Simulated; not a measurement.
Amorphous Al48O72

A CHGNet melt-quench gave the starting glass, which DFT then relaxed. O atoms were pushed apart under 1.9 Å during the dynamics, to hinder bonds among them. The hot cell started wider than the set density and was brought back towards it in steps. It is the lowest in DFT energy of 4 quenches. It is a model cell: composition and starting density were chosen by hand, and all elements were melted together. No dispersion term was used. It was annealed in between by ab initio MD, 81 steps of 2.0 fs from 1650 K.

Methods: PBE, scalar-relativistic without spin-orbit coupling; r2SCAN, scalar-relativistic without spin-orbit coupling; HSE06, scalar-relativistic without spin-orbit coupling. Geometry, pressure, stress and energy are those of the PBE run. Its sampling: a 2×2×2 Γ-centred mesh; Fermi-Dirac width 0.02 eV; no spin polarisation. Other functionals are single points at the zone centre (r2SCAN at 500 eV; exact exchange cut at the cell's faces), free to take moments where seeds were set. At PBE the levels at the filled edge of the gap are localised (band-tail or defect states), and the nearest spread-out levels lie 4.0 eV apart at the zone centre.

The number of atoms in the cell comes out as 120. The density (volume relaxed, without dispersion) is 3.11 g/cm³ and the volume per atom is 10.90 Å³. The pressure on a 2×2×2 Γ-centred mesh is 0.4 kbar and the largest force and stress component on that mesh (the relaxation ran on the zone centre alone) is 0.03 eV/Å and 0.1 GPa. The energy relative to corundum (lowest mix at this level among the phases computed, not always the ambient ones) is 12.5 kJ/mol of atoms, the level gap on a 2×2×2 Γ-centred mesh (PBE) comes out as 3.68 eV and the level gap at the zone centre (PBE) comes out as 3.68 eV. The level gap at the zone centre (r2SCAN) is 4.32 eV. The level gap at the zone centre (HSE06) comes out as 5.39 eV.

Neighbours within Al-Al 2.66 Å, Al-O 2.34 Å, O-O 1.58 Å count as bonded. Two cations that share two anions don't count as bonded, nor two that share one unless they lie closer than Al-Al 2.59 Å.

```yaml
Mean coordination of Al by anions: 4.69 (18 with 4, 27 with 5, 3 with 6)
Mean coordination of O: 3.12 (1 with 2, 61 with 3, 10 with 4)
Mean Al-O bond: 1.861 Å (spread 0.100 Å, 225 counted)
Bond angle at Al: mean 107.0°, spread 24.0°
```

Its density started from a set value of 3.15 g/cm³. The simulated quench (nominally 140 K/ps over its main leg) is rapid and tends to freeze in more defects than a deposited or slowly cooled glass has. One small periodic cell is one sample of the glass; other quenches scatter about these values. Volume and shape were free in the relaxation.
